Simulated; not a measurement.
The reference is Mg$_{2}$Si (space group Fm-3m, No. 225; a = 6.325 Å). Axes: x, y, z lie along the cube axes.

Modification: compressive biaxial strain of 3.77 % in the plane normal to [111], as in epitaxy on a mismatched substrate; the out-of-plane cell vector and the atoms relax.

Levels (PAW, earlier PAW set): PBEsol (420 eV, spin-orbit coupling left out); r2SCAN (500 eV, spin-orbit coupling left out); PBEsol+SOC (420 eV, with spin-orbit coupling).

One geometry, relaxed with PBEsol, under each level:

```csv
level,band gap,pressure
PBEsol,zero,3.8 GPa
r2SCAN,0.12 eV,4.5 GPa
PBEsol+SOC,zero,3.8 GPa
```

Single points use the geometry relaxed with PBEsol. Their cutoffs differ, which shifts pressures a little. The spin-orbit shifts are approximate. No phonon test of stability was made. The runs without spin-orbit coupling are not spin-polarised. A zero or small gap of Mg2Si can be the functional's error rather than a property of the material.
